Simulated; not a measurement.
Consider the energy of the reaction as written. Reaction: cell B + C (graphite) + F2 (gas) → cell A. Negative: the products are lower in energy.

Cell A: a slab of composition C18H4F4Si16 built on SiC (3C, zinc blende, F-43m) (111), 42 atoms, hexagonal cell of 6.15 Å (32.8 Å²), symmetry P1 within 0.02 Å, 11.9 Å thick under 16 Å of vacuum, in-plane vectors held at the crystal's; planes from bottom to top: H4 | C4 | Si4 | C4 | Si4 | C4 | Si4 | Si4C4 | C2 | F4, its two faces unlike (dipole correction applied); foreign atoms: four times H bound to 1 C at 1.10 Å; four times F bound to 1 C at 1.37 Å; spin state with PBE: run without spin, k-point mesh 4×4×1.
```
CELL_PARAMETERS angstrom
      6.15010     0.00000     0.00000
      3.07505     5.32614     0.00000
      0.00000     0.00000    27.58368
ATOMIC_POSITIONS crystal
  C  0.98697 0.00390 0.32987
  Si 0.15338 0.17087 0.35155
  C  0.98668 0.50376 0.32965
  Si 0.15321 0.67028 0.35139
  C  0.48689 0.00396 0.32995
  Si 0.65366 0.17073 0.35148
  C  0.48683 0.50404 0.32986
  Si 0.65379 0.67045 0.35155
  C  0.15348 0.17081 0.41989
  Si 0.32109 0.33680 0.44285
  C  0.15294 0.67003 0.41966
  Si 0.31959 0.83668 0.44262
  C  0.65381 0.17088 0.41978
  Si 0.82019 0.33728 0.44294
  C  0.65373 0.67056 0.41989
  Si 0.81972 0.83816 0.44286
  C  0.32249 0.33658 0.51151
  Si 0.15648 0.16925 0.53365
  C  0.31895 0.83610 0.51046
  Si 0.15257 0.66966 0.53370
  C  0.82094 0.33802 0.51174
  Si 0.65495 0.17201 0.53480
  C  0.81950 0.83956 0.51151
  Si 0.65212 0.67359 0.53364
  C  0.15324 0.17080 0.60250
  Si 0.00223 0.99235 0.62638
  C  0.15101 0.66805 0.60068
  Si 0.98363 0.50082 0.62853
  C  0.65889 0.17591 0.60734
  Si 0.48724 0.00441 0.61235
  C  0.65363 0.67036 0.60249
  Si 0.47534 0.51921 0.62636
  H  0.98708 0.00426 0.28981
  H  0.98627 0.50335 0.28960
  H  0.48681 0.00387 0.28989
  H  0.48719 0.50414 0.28981
  C  0.11608 0.89751 0.69363
  F  0.15667 0.07203 0.71630
  F  0.94199 0.87237 0.72038
  C  0.38030 0.63235 0.69361
  F  0.55539 0.67056 0.71666
  F  0.35300 0.45840 0.71999
```

Cell B: a slab of composition C17H4F2Si16 built on SiC (3C, zinc blende, F-43m) (111), 39 atoms, hexagonal cell of 6.15 Å (32.8 Å²), symmetry P3m1 within 0.02 Å, 11.9 Å thick under 16 Å of vacuum, in-plane vectors held at the crystal's; planes from bottom to top: H4 | C4 | Si4 | C4 | Si4 | C4 | Si4 | Si4C4 | CF | F, its two faces unlike (dipole correction applied); foreign atoms: four times H bound to 1 C at 1.10 Å; F bound to 1 Si at 1.63 Å; F bound to 1 C at 1.35 Å; spin state with PBE: run without spin, k-point mesh 4×4×1.
```yaml
crystal:
  lattice:
    - [6.15010, 0.00000, 0.00000]
    - [3.07505, 5.32614, 0.00000]
    - [0.00000, 0.00000, 27.58368]
  atoms:
    - { symbol: C, position: [0.97746, 0.99780, 0.33133] }
    - { symbol: Si, position: [0.14340, 0.16510, 0.35314] }
    - { symbol: C, position: [0.97691, 0.49808, 0.33135] }
    - { symbol: Si, position: [0.14340, 0.66456, 0.35314] }
    - { symbol: C, position: [0.47665, 0.99780, 0.33133] }
    - { symbol: Si, position: [0.64360, 0.16472, 0.35255] }
    - { symbol: C, position: [0.47666, 0.49858, 0.33133] }
    - { symbol: Si, position: [0.64394, 0.66456, 0.35314] }
    - { symbol: C, position: [0.14322, 0.16545, 0.42152] }
    - { symbol: Si, position: [0.31310, 0.32997, 0.44441] }
    - { symbol: C, position: [0.14322, 0.66436, 0.42153] }
    - { symbol: Si, position: [0.31025, 0.83139, 0.44401] }
    - { symbol: C, position: [0.64359, 0.16473, 0.42065] }
    - { symbol: Si, position: [0.80883, 0.32997, 0.44441] }
    - { symbol: C, position: [0.64432, 0.66436, 0.42152] }
    - { symbol: Si, position: [0.80883, 0.83424, 0.44441] }
    - { symbol: C, position: [0.31439, 0.32933, 0.51304] }
    - { symbol: Si, position: [0.14342, 0.16505, 0.53420] }
    - { symbol: C, position: [0.31024, 0.83141, 0.51206] }
    - { symbol: Si, position: [0.14342, 0.66459, 0.53420] }
    - { symbol: C, position: [0.80818, 0.32934, 0.51304] }
    - { symbol: Si, position: [0.64357, 0.16477, 0.53938] }
    - { symbol: C, position: [0.80816, 0.83557, 0.51304] }
    - { symbol: Si, position: [0.64389, 0.66459, 0.53420] }
    - { symbol: C, position: [0.14150, 0.16888, 0.60114] }
    - { symbol: Si, position: [0.00581, 0.98361, 0.62936] }
    - { symbol: C, position: [0.14148, 0.66267, 0.60113] }
    - { symbol: Si, position: [0.97691, 0.49806, 0.62204] }
    - { symbol: C, position: [0.64356, 0.16474, 0.61676] }
    - { symbol: Si, position: [0.46247, 0.98361, 0.62936] }
    - { symbol: C, position: [0.64774, 0.66267, 0.60113] }
    - { symbol: Si, position: [0.46244, 0.52700, 0.62937] }
    - { symbol: H, position: [0.97995, 0.99656, 0.29128] }
    - { symbol: H, position: [0.97691, 0.49807, 0.29130] }
    - { symbol: H, position: [0.47539, 0.99657, 0.29128] }
    - { symbol: H, position: [0.47543, 0.50104, 0.29128] }
    - { symbol: C, position: [0.31023, 0.83143, 0.67535] }
    - { symbol: F, position: [0.97697, 0.49794, 0.68124] }
    - { symbol: F, position: [0.31021, 0.83148, 0.72435] }
```

Reference: C (graphite, P6₃/mmc), 4 atoms in the cell, k-point mesh 18×18×6 on the run's own vectors. Conventional cell: a = b = 2.465 Å, c = 6.742 Å, α = β = 90.00°, γ = 120.00°.

Reference: an isolated F2 molecule (singlet) in a box of 11 × 11 × 13 Å.

Plane-wave PAW calculations with the program, its default PAW set, cutoff 420 eV, 500 eV for r2SCAN. The structures are at rest with PBE+D3(BJ), within the held lattices; other levels are single points on them. HSE06 runs on coarser k-point meshes, mended by the PBE difference between the two meshes. Some cells are metallic or hold partly filled levels, where a hybrid on a coarse mesh is less sure. Neutral cells; Fermi-Dirac smearing of at most 0.05 eV in the solids, energies taken to zero width. The lattices are those relaxed with PBE+D3(BJ) or held as stated, so at other levels the solids can be strained, which adds to the spread. Larger cells are relaxed from a start prepared with the learned potential CHGNet, on a coarser mesh till forces fall under 0.03 eV/Å, which some starts already meet. A dispersion term (D3(BJ), or D4 for r2SCAN) was computed beside these levels and is taken off wherever the name lacks it. No zero-point or thermal terms. The structures are the rest points that the relaxations reached, not proven lowest. No correction for cell size. Cell B has symmetry P3m1 within 0.02 Å and got no random move, so less symmetric positions, which may lie lower, weren't tried. Cell A has unsaturated Si and CF2 groups on its top face and was run without spin; a magnetic state may lie lower.

Predict the value from r2SCAN.

-1.89 eV, for cell B + C (graphite) + F2 (gas) → cell A.

How does the value move with the functional?


```tsv
Method	value (eV)	less r2SCAN
PBE	-1.74	0.15
PBE+D3(BJ)	-1.88	0.01
HSE06	-1.87	0.02
```

The levels shown span 0.15 eV, from r2SCAN (-1.89) to PBE (-1.74).
